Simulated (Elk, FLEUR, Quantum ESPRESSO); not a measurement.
Code comparison for SmCo5 (P6/mmm, 6 atoms in the cell)

Self-consistent single point.

```
CELL_PARAMETERS angstrom
      4.96798     0.00000     0.00000
     -2.48399     4.30240     0.00000
      0.00000     0.00000     3.96287
ATOMIC_POSITIONS crystal
  Sm 0.00000 0.00000 0.00000
  Co 0.33333 0.66667 0.00000
  Co 0.66667 0.33333 0.00000
  Co 0.50000 0.00000 0.50000
  Co 0.50000 0.50000 0.50000
  Co 0.00000 0.50000 0.50000
```
Moments meant for the start (each program seeds them in its own way; μB, in the order of the atoms Sm Co Co Co Co Co): 5.0 3.0 3.0 3.0 3.0 3.0.

All programs got the same cell, k-point mesh and kind of occupations, and the same starting moments (in Elk's words: spinpol = true; swidth = 0.00499791 Ha); potentials, basis and cutoffs are each program's usual ones.

| code | model | size of the net moment (μB/atom) | cutoff |
|---|---|---|---|
| Elk | PBEsol, all-electron FP-LAPW, Elk's shipped species files, APW+lo basis with extra local orbitals | 0.29 | rgkmax 8 |
| Quantum ESPRESSO | PBEsol, SSSP 1.1.2 efficiency (PBE) pseudopotentials | 1.20 | 50 Ry |
| FLEUR | PBEsol, all-electron FLAPW (FLEUR), scalar-relativistic valence | 2.11 | Kmax 3.8 1/bohr |

Site moments (μB, on Sm and on each Co): Elk 5.5 and −1.6; Quantum ESPRESSO −0.2 and 1.6; FLEUR 5.2 and 1.5.

The spread over the programs that give each value: size of the net moment within 1.82 μB/atom.

The starting cell comes from a database of computed structures (which also holds hypothetical and non-ambient phases and stackings), without a prior relaxation at this level. On Elk's run: Spin-orbit coupling is off. The magnetic order is the one reached from the typed start; others were not searched systematically. With U or open f shells several self-consistent states can exist. The f electrons are in the valence without U or exact exchange, which can misplace them near the Fermi level. Spin-orbit terms, which matter for f shells, are left out. Values depend on the basis (sphere radii, cutoffs, local orbitals), which need not be converged.

Q: Why do the programs differ, and what cannot be compared?

A: They ended in different magnetic states, though the starting moments were meant to be the same. In Elk the Sm moment is antiparallel to those of Co, in FLEUR it is parallel, and in Quantum ESPRESSO Sm has almost no net moment. The spread in the net moment is therefore no measure of how well the programs agree on one state, and these runs don't show which state is lowest. The valence holds different numbers of electrons (Quantum ESPRESSO 101, FLEUR 91). The zero of total energies and Fermi levels follows the potentials and each program's conventions, so they are not compared here. Elk and FLEUR treat all electrons, but the usual bases taken here (sphere radii, linearisation, local orbitals, empty states) were not tested for convergence, so the values are no reference for the others. Site moments depend on each program's spheres or projections; the total moment of the cell does not.

Left out of this page: unnamed code (with a known weakness of the program).
